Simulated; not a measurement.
Some atoms of an NVE trajectory of AlN (zinc blende; a metastable form), cell Al32N32, begun in the crystal structure, held near 10 GPa [in the run: it stayed crystalline; mean temperature 310 K (target 300 K); density 3.33 g/cm³, volume -3 % from the start crystal's]; time step 1.0 fs, velocity Verlet. All values below come from PBE (plane waves, PAW). On the run's last frame a denser k-mesh moved the forces by 0.013 eV/Å rms, the static pressure by 0.13 GPa and the free energy by -15 meV/atom, which is about how far such values are converged.

```tsv
atom	mass (u)	x y z (Å)	v (Å/fs)	F (eV/Å)
Al16	26.982	2.01282 2.12346 4.65342	-0.004159 0.001111 -0.000604	-0.6646 0.3133 0.1997
Al21	26.982	-0.25166 4.31665 0.37047	0.000945 -0.000952 -0.002183	1.0911 -0.5942 -0.4441
N33	14.007	5.21206 1.05194 3.57846	-0.002490 0.001681 -0.002409	0.0321 -0.2159 -0.0514
Al46	26.982	4.21119 2.13586 6.83233	0.003512 -0.000343 -0.001455	-0.4926 0.3711 0.3913
N58	14.007	5.22249 7.52869 5.83369	-0.000712 -0.006397 0.003659	0.0106 0.6791 -0.4577
Al62	26.982	4.11988 6.42155 6.84650	-0.000952 -0.006295 -0.001503	0.6028 1.2328 0.3482
```

Problem. Give their positions one step later.

Solution. x' = x + vΔt + FΔt²/(2m), with 1 eV/(Å·u) = 0.0096485 Å/fs².
```csv
atom,x' y' z' (Å)
Al16,2.00854 2.12463 4.65285
Al21,-0.25052 4.31559 0.36821
N33,5.20959 1.05355 3.57604
Al46,4.21462 2.13559 6.83095
N58,5.22178 7.52253 5.83719
Al62,4.11904 6.41548 6.84505
```
